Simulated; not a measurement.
## tetragonal ZrO2 (1 0 1) on hexagonal (lonsdaleite) Si (1 0 0) (film strained to the substrate, started from cuts of the bulks and a machine-learned relaxation; metallic at this level, with no gap by band count; slabs Si32 and Zr12O28, which can lie off the formulas)

A periodic stack without vacuum, tetragonal ZrO2 (1 0 1) on hexagonal (lonsdaleite) Si (1 0 0) (film strained to the substrate, started from cuts of the bulks and a machine-learned relaxation; metallic at this level, with no gap by band count; slabs Si32 and Zr12O28, which can lie off the formulas): substrate slab Si32, film Zr12O28, surface cells [[-1, 1], [-1, -1]] and [[1, 1], [-2, 0]], film strained by +0.7 and +4.9 %, outermost planes Si/Si and O/O as cut, which need not be the usual terminations and can put a slab off its formula.

The start was prepared with a machine-learned potential, and the result is one local minimum, with the in-plane cell held and forces under 0.04 eV/Å; the film can end far from its bulk form.

Level used for the geometry and all values: PBE (plane waves to 420 eV, PAW). No spin–orbit coupling; PBE gaps are too small against experiment. Its k-point mesh 4×4×1, Fermi–Dirac width 0.05 eV.

```
Quantity                                                                                                                                                    Result
-------------------------------------------------------------------------------  ---------------------------------------------------------------------------------
interface area                                                                                                                                             49.0 Å²
period                                                                                                                                                     24.25 Å
heights between the nearest atoms of the two slabs at the two interfaces                                                                           1.16 and 0.54 Å
O–Si contacts across the interfaces within 1.22 times the sum of covalent radii                                                                     7, mean 1.64 Å
spin-polarised check at this geometry                                                                                              keeps a moment, energy -0.01 eV
slope of the mean potential energy in the substrate                                                                                                 -1.4 MV/cm × e
band offsets                                                                     not given, since the film is too thin to average or its bulk reference is missing
```

```xyz
72
Lattice="7.4390 -0.0004 0.0817 -3.4515 6.5904 0.0189 4.1851 -2.5356 24.2793" Properties=species:S:1:pos:R:3 pbc="T T T"
Si     3.4342     5.8676     0.9327
Si     1.7581     2.3328     0.6254
Si     2.0531     4.3046     1.9890
Si     0.2033     1.1738     1.9973
Si     0.0743     5.6090     1.9807
Si     5.7351     2.5984     1.9110
Si    -1.7964     4.8025     0.6913
Si     4.5007     0.8848     0.8503
Si     0.8427     0.7144     4.2038
Si     2.8040     3.9574     4.2016
Si     3.1200     6.0300     5.3339
Si     1.1227     2.7549     5.3427
Si     4.5773     0.7294     5.2658
Si    -0.8847     4.0276     5.2586
Si    -0.5653     6.1042     4.1850
Si     4.8900     2.8133     4.1442
Si     1.7854     2.3059     7.5494
Si     3.7625     5.6036     7.5811
Si     7.5448     1.0549     8.7324
Si     2.0696     4.3498     8.6842
Si     5.5562     2.3443     8.5593
Si     0.0648     5.6332     8.6639
Si     3.8445     1.1122     7.4951
Si     5.8392     4.4383     7.5480
Si     2.7294     3.8868    10.8899
Si     0.7105     0.5923    10.9036
Si     1.1582     2.5629    12.1656
Si     6.4067    -0.6657    12.0009
Si     6.6592     3.8778    11.7288
Si     4.5599     0.8032    11.9041
Si     4.8354     2.7992    10.7332
Si     2.8145    -0.4891    10.9094
Zr     8.1257     1.7702    15.7177
Zr     9.8952    -1.6696    15.5055
Zr     4.5541     1.7554    15.3063
Zr     6.2395    -1.3354    15.5432
O      6.5173     2.9207    14.9399
O      8.3922    -0.2815    15.4071
O      6.5412    -1.0647    13.5629
O      4.3161     1.5129    13.3551
O      6.1433     0.7298    16.2346
O      4.1293     3.7137    15.5980
O      1.4779     2.2458    13.7177
O      4.1269    -0.5960    15.0930
Zr     6.3502     0.5974    18.4829
Zr     4.7393     4.1361    18.7793
Zr     2.8201     1.1093    18.4448
Zr     0.8957     4.1048    18.2867
O      4.8358     2.0988    18.3807
O      6.6352    -1.3608    17.7995
O      1.3257     3.8228    16.3119
O      2.8076     1.4045    16.4597
O      4.2826    -0.4278    18.6537
O      2.5104     3.0500    19.2349
O      7.8924     1.8910    17.8740
O      9.7871    -1.9965    17.4448
Zr     4.6019    -0.0504    21.6325
Zr     2.8833     2.9780    21.4803
Zr     8.4735    -0.0582    21.1940
Zr     6.6806     3.3785    21.6953
O      2.9746     0.9512    20.7422
O      1.4692     4.5106    21.5461
O      6.7627     3.6713    19.7473
O      8.6855    -0.2019    19.1936
O      9.8628    -1.1785    22.2253
O      8.1536     1.9081    21.8006
O      6.3314     0.2389    20.5221
O      4.2730     4.4834    20.7637
O      5.0265     2.2472    21.8196
O      7.3925    -0.8811    24.3755
O      5.0973     0.0734    23.5570
O      2.8752     2.4308    23.4374
```
